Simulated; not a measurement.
## PbTiO3, response to strain

Base system: PbTiO3 (space group P4mm, No. 99).

```
PbTiO3
1.0
    3.83823     0.00000     0.00000
    0.00000     3.83823     0.00000
    0.00000     0.00000     4.78543
Ti Pb O
1 1 3
Cartesian
  1.91912   1.91912   2.30289
  0.00000   0.00000   0.19241
  1.91912   1.91912   4.04267
  1.91912   0.00000   1.77007
  0.00000   1.91912   1.77007
```

Cartesian axes are those of the cell as printed.

Strains are applied to the cell and any free atomic positions relax.

Calculations: PBE (PAW, spin-orbit coupling left out), earlier PAW set.

Candidates:
(a) uniaxial strain ε_yy = −1.13 %
(b) isotropic strain +5.83 %
(c) isotropic strain −5.06 %

Before the change:

```
Quantity    Value
--------  -------
Band gap  1.98 eV
```

Q: Order them by band gap, lowest first.

A: (c) isotropic strain −5.06 % (1.61 eV), (a) uniaxial strain ε_yy = −1.13 % (1.96 eV), (b) isotropic strain +5.83 % (2.15 eV)

Spin-orbit coupling, missing from the scalar runs, can matter with Pb. Whether these cells are dynamically stable was not tested. The final runs are not spin-polarised.
